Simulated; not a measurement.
# Antifluorite Rb₂S

All values below come from PBE (PAW).

Run with plane-wave cutoff 520 eV, 8×8×8 k mesh, Fermi–Dirac smearing 0.01 eV, scalar-relativistic PAW data made under PBE.

Cell (relaxed at this level):

```cif
data_Rb2S
_chemical_formula_sum 'Rb2 S1'
_space_group_name_H-M_alt 'P 1'
_space_group_IT_number 1
_cell_length_a 5.53812
_cell_length_b 5.53812
_cell_length_c 5.53812
_cell_angle_alpha 60.000
_cell_angle_beta 60.000
_cell_angle_gamma 60.000
loop_
_space_group_symop_operation_xyz
  'x, y, z'
loop_
_atom_site_label
_atom_site_type_symbol
_atom_site_fract_x
_atom_site_fract_y
_atom_site_fract_z
_atom_site_occupancy
Rb1 Rb 0.75000 0.75000 0.75000 1
Rb2 Rb 0.25000 0.25000 0.25000 1
S1 S 0.00000 0.00000 0.00000 1
```

For antifluorite Rb₂S, the bulk modulus is 15.7 GPa.

Note: the bulk modulus is −V dP/dV from two relaxed cells at ±2 % in volume; the volume lies 7 % above that of the published cell.

Static lattice: no zero-point or thermal effects.

Cost on a shared machine: roughly 11 core-seconds.

The program is a code for electronic structure.
